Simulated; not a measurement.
## A computed series for SrO: response to strain

The parent structure is SrO in the rock salt structure (space group Fm-3m, No. 225).

```
CELL_PARAMETERS angstrom
      0.00000     2.56121     2.56121
      2.56121     0.00000     2.56121
      2.56121     2.56121     0.00000
ATOMIC_POSITIONS crystal
  Sr 0.00000 0.00000 0.00000
  O  0.50000 0.50000 0.50000
```

Cartesian axes are those of the cell as printed.

Strains are applied to the cell and any free atomic positions relax; under biaxial strain the out-of-plane vector relaxes too.

Calculations: PBEsol/PAW, scalar-relativistic without spin-orbit coupling.

Notes on the quantities. energy relative to the base: free energy F.

```tsv
biaxial strain, plane normal [111], relaxed out of plane (%)	energy relative to the base (meV/atom)
0	0.0
0.42	?
0.83	1.3
1.25	2.9
1.67	5.2
2.08	8.1
2.5	11.6
```

Problem. Fit ΔE = Aε² + Bε³ (ε in %) to the rows shown and predict the withheld row.

Solution. Least squares on the printed values gives A = 1.89 and B = -0.012 meV/atom (largest residual 0.0 meV/atom); this predicts 0.3 meV/atom, and the run gives 0.3 meV/atom, in agreement.

No phonon test of stability was made.
